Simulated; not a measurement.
# Rock-salt GaSb (model structure)

The numbers are results of PBE (PAW), not measurements.

Settings: plane-wave cutoff 500 eV, 12×12×12 k mesh, Fermi–Dirac smearing 0.05 eV, scalar-relativistic PAW data made under PBE.

Cell (relaxed at this level):

```cif
data_GaSb
_chemical_formula_sum 'Ga1 Sb1'
_space_group_name_H-M_alt 'P 1'
_space_group_IT_number 1
_cell_length_a 4.09949
_cell_length_b 4.09949
_cell_length_c 4.09949
_cell_angle_alpha 60.000
_cell_angle_beta 60.000
_cell_angle_gamma 60.000
loop_
_space_group_symop_operation_xyz
  'x, y, z'
loop_
_atom_site_label
_atom_site_type_symbol
_atom_site_fract_x
_atom_site_fract_y
_atom_site_fract_z
_atom_site_occupancy
Ga1 Ga 0.00000 0.00000 0.00000 1
Sb1 Sb 0.50000 0.50000 0.50000 1
```

For rock-salt GaSb (model structure), the band gap comes out as none.

Note: the relaxation could raise the start's symmetry but not lower it, so the cell can be a saddle point.

Spin–orbit coupling is not included.

A model structure was made by putting elements into a prototype or built by hand; it is no filed structure, need not be a known phase, and can be a saddle point held by its symmetry.
